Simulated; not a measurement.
**YN: pressure series**

Take YN in the rock salt structure (space group Fm-3m, No. 225) as the base.

```
CELL_PARAMETERS angstrom
      0.00000     2.42808     2.42808
      2.42808     0.00000     2.42808
      2.42808     2.42808     0.00000
ATOMIC_POSITIONS crystal
  N  0.00000 0.00000 0.00000
  Y  0.50000 0.50000 0.50000
```

Cell and atoms are relaxed at each pressure.

Computed with DFT with PBEsol, PAW potentials and a 420 eV plane-wave cutoff, spin-orbit coupling left out.

```json
[
 {"change": "base", "shortest interatomic distance": "2.428 Å", "band gap": "0.08 eV"},
 {"change": "pressure −2 GPa", "shortest interatomic distance": "2.438 Å", "band gap": "0.10 eV"},
 {"change": "pressure −1 GPa", "shortest interatomic distance": "(withheld)", "band gap": "0.09 eV"},
 {"change": "pressure 3 GPa", "shortest interatomic distance": "2.414 Å", "band gap": "zero"},
 {"change": "pressure 7 GPa", "shortest interatomic distance": "2.398 Å", "band gap": "zero"},
 {"change": "pressure 15 GPa", "shortest interatomic distance": "2.368 Å", "band gap": "zero"},
 {"change": "pressure 30 GPa", "shortest interatomic distance": "2.323 Å", "band gap": "zero"},
 {"change": "pressure 50 GPa", "shortest interatomic distance": "2.275 Å", "band gap": "zero"},
 {"change": "pressure 75 GPa", "shortest interatomic distance": "2.228 Å", "band gap": "zero"},
 {"change": "pressure 100 GPa", "shortest interatomic distance": "2.190 Å", "band gap": "zero"}
]
```

Q: Some entries are withheld; estimate them.

A: 
- pressure −1 GPa, shortest interatomic distance: 2.433 Å

A case with no gap was solved on a k-mesh chosen for an insulator, which is coarse for it. Load acts through the strain it causes; cell and atoms are relaxed under it. Stability against distortions was not tested. No other phases were tried under pressure. The final runs are not spin-polarised. Gaps under 0.05 eV, about the width of the smearing, are given as zero. The zero or small gap of YN can change with the level of theory.
